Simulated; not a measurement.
Consider WS2 in the 2H-MoS2 type structure (space group P6_3/mmc, No. 194; a = 3.115 Å, c = 11.773 Å; layered, stacked along the Cartesian z axis).

It is then changed as follows: every W is replaced by Mo, then cell and atoms are relaxed.

Levels (PAW): PBEsol-D3(BJ) (420 eV, no SOC); r2SCAN (500 eV, no SOC); HSE06 (420 eV, no SOC).

One geometry, relaxed with PBEsol-D3(BJ), under each level:

```tsv
level	band gap	lowest conduction level above the VBM at special points
PBEsol-D3(BJ)	0.52 eV	K 1.04 eV; H 1.05 eV; M 1.60 eV; L 1.63 eV
r2SCAN	0.68 eV	K 1.13 eV; H 1.13 eV; M 1.71 eV; L 1.74 eV
HSE06	1.09 eV	K 1.52 eV; H 1.53 eV; M 2.24 eV; Γ 2.75 eV
```

Single points use the geometry relaxed with PBEsol-D3(BJ). HSE06 gaps are upper bounds (no full band path). No phonon test of stability was made.
